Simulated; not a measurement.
**Rb$_{3}$P (space group Fm-3m, No. 225; a model cell, its experimental status unchecked)**

```xyz
4
Lattice="0.0000 4.1063 4.1063 4.1063 0.0000 4.1063 4.1063 4.1063 0.0000" Properties=species:S:1:pos:R:3 pbc="T T T"
P      0.0000     0.0000     0.0000
Rb     4.1063     4.1063     4.1063
Rb     2.0532     2.0532     2.0532
Rb     6.1595     6.1595     6.1595
```

All numbers come from PBEsol (plane waves to 420 eV, PAW, no SOC). Γ-centred 7×7×7 mesh, Fermi–Dirac width 0.05 eV.

```json
{
 "volume_per_atom": "34.62 Å³",
 "density": "3.45 g/cm³",
 "band_gap": "0.59 eV, indirect, X → Γ",
 "electron_mass": "0.14 mₑ",
 "Hole mass (degenerate bands at the X point on [010], along [100], so across the Γ–X axis)": "0.52, 1.2 mₑ",
 "Lowest conduction-band minima above the VBM": "Γ 0.59 eV; X along ⟨100⟩ 1.73 eV",
 "total_energy": "-2597.868 eV/atom (σ→0; compares only within this code and set-up)"
}
```

Effective masses come from finite differences of ±0.01 Å⁻¹. Whether these cells are dynamically stable was not tested.

The program is a code for electronic structure.
